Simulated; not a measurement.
# BiOF: carrier doping

Consider BiOF (space group P4/nmm, No. 129; a = 3.7367 Å, c = 6.1627 Å).

Carriers are added at fixed cell with a uniform background; the Fermi–Dirac width is that of 300 K.

All numbers come from PBEsol, without spin-orbit coupling.

Notes on the quantities. Fermi level from band edge: Fermi level relative to the doped band's edge (positive inside the band; to 0.05 eV).

| case | gap between the host's bands | largest internal atomic displacement | Fermi level from band edge |
|---|---|---|---|
| undoped | 3.17 eV | – | – |
| electrons 3.0×10^21 cm⁻³ | 3.15 eV | – | +0.70 eV |
| electrons 5.0×10^21 cm⁻³ | 3.17 eV | 0.010 Å | +0.70 eV |
| electrons 7.0×10^21 cm⁻³ | 3.18 eV | 0.017 Å | +0.70 eV |
| electrons 1.0×10^22 cm⁻³ | 3.20 eV | 0.034 Å | +0.70 eV |
| holes 3.0×10^21 cm⁻³ | 3.33 eV | – | +0.15 eV |
| holes 5.0×10^21 cm⁻³ | 3.45 eV | 0.026 Å | +0.20 eV |
| holes 7.0×10^21 cm⁻³ | 3.57 eV | 0.050 Å | +0.20 eV |
| holes 1.0×10^22 cm⁻³ | 3.76 eV | 0.100 Å | +0.20 eV |

Carriers are added with a uniform compensating background; total energy and stress of such cells depend on the potential's zero and are not compared; many-body gap narrowing is missing at this level. With Bi present, leaving out spin-orbit coupling can change the band edges. Stability against distortions was not tested.
